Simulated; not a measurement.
A structure of Pb(Se,Te) alloy cell Pb8Se5Te3 (rock salt start) off equilibrium:

```
CELL_PARAMETERS angstrom
     -6.34388     6.34388     6.34465
      6.34388    -6.34388     6.34465
      6.34251     6.34251    -6.34465
ATOMIC_POSITIONS crystal
  Pb 0.00987 0.23993 0.75005
  Pb 0.01101 0.48899 0.50000
  Pb 0.00062 0.77088 0.24999
  Pb 0.25063 0.02089 0.75001
  Pb 0.99981 0.01010 0.00991
  Pb 0.25000 0.25000 0.50000
  Pb 0.26007 0.49013 0.24995
  Pb 0.51012 0.74018 0.75005
  Pb 0.26100 0.75019 0.01119
  Pb 0.49981 0.00019 0.50000
  Pb 0.47911 0.24937 0.24999
  Pb 0.72912 0.49938 0.75001
  Pb 0.48990 0.50019 0.99009
  Pb 0.73965 0.76035 0.50000
  Pb 0.75982 0.98988 0.24995
  Pb 0.74981 0.23901 0.98881
  Se 0.50090 0.74889 0.24979
  Te 0.50125 0.99875 0.00000
  Se 0.49659 0.25106 0.74765
  Te 0.74619 0.50125 0.24745
  Se 0.49662 0.49855 0.50000
  Se 0.74901 0.75099 0.00000
  Se 0.75111 0.99910 0.75021
  Se 0.00337 0.24717 0.25055
  Te 0.74918 0.24679 0.50000
  Te 0.00125 0.49875 0.00000
  Te 0.99875 0.75381 0.75255
  Se 0.24894 0.00341 0.25235
  Se 0.00145 0.00338 0.50000
  Se 0.24901 0.25099 0.00000
  Se 0.25283 0.49663 0.74946
  Te 0.25321 0.75082 0.50000
```

Computed with PBE (plane waves to 420 eV, PAW). Scalar-relativistic, without spin–orbit coupling. Its k-point mesh 3×3×3, Fermi–Dirac width 0.01 eV.

What forces act on the atoms (eV/Å, in the order given), and what is the pressure?


```csv
atom,Fx,Fy,Fz
Pb1,0.253,-0.252,-0.002
Pb2,0.219,-0.219,0.000
Pb3,-0.238,0.234,-0.257
Pb4,-0.234,0.238,-0.257
Pb5,-0.286,-0.010,0.000
Pb6,0.003,-0.003,0.000
Pb7,0.252,-0.253,0.002
Pb8,0.253,-0.252,0.002
Pb9,0.004,-0.243,0.000
Pb10,0.009,-0.009,0.000
Pb11,-0.238,0.234,0.257
Pb12,-0.234,0.238,0.257
Pb13,0.010,0.286,0.000
Pb14,-0.265,0.265,0.000
Pb15,0.252,-0.253,-0.002
Pb16,0.243,-0.004,0.000
Se17,0.023,-0.043,0.000
Te18,0.037,-0.037,0.000
Se19,-0.023,0.051,0.000
Te20,-0.039,0.124,0.000
Se21,-0.039,0.039,0.034
Se22,-0.035,0.035,0.000
Se23,0.043,-0.023,0.000
Se24,0.108,-0.053,0.000
Te25,0.040,-0.040,0.120
Te26,0.037,-0.037,0.000
Te27,-0.124,0.039,0.000
Se28,-0.051,0.023,0.000
Se29,-0.039,0.039,-0.034
Se30,-0.035,0.035,0.000
Se31,0.053,-0.108,0.000
Te32,0.040,-0.040,-0.120
```

Pressure: 0.32 GPa.
